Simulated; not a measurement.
**Lu under a change: biaxial strain −1.14 %, plane normal [001], relaxed out of plane**

Base system: Lu in the hcp (Mg type) structure (space group P6_3/mmc, No. 194; a = 3.506 Å, c = 5.482 Å; relaxed with 0.1 eV smearing). Axes: x lies along a and z along c of the hexagonal cell.

One thing is altered: compressive biaxial strain of 1.14 % in the plane normal to [001], as in epitaxy on a mismatched substrate; the out-of-plane cell vector and the atoms relax.

Computed with Kohn–Sham DFT with the PBE functional, run with PAW and 420 eV plane waves, without spin-orbit coupling, earlier PAW set. k-mesh 19×19×11 (Γ-centred); smearing 0.1 eV (Fermi–Dirac).

The volume per atom decreases by 0.50 Å³ (29.18 Å³ → 28.68 Å³) and the space group is still P6_3/mmc (No. 194). The pressure (mean of the normal stresses, compression positive) goes from zero to 0.8 GPa and the band gap stays zero. The out-of-plane strain comes out as +0.57 % and the mean in-plane stress (compression positive) comes out as +1.3 GPa.

Final structure (turned so that z lies along the plane normal):

```xyz
2
Lattice="3.4662 0.0000 0.0000 1.7331 3.0018 0.0000 0.0000 0.0000 5.5133" Properties=species:S:1:pos:R:3 pbc="T T T"
Lu     1.7331     1.0006     4.1350
Lu     3.4662     2.0012     1.3783
```

Stability against distortions was not tested.
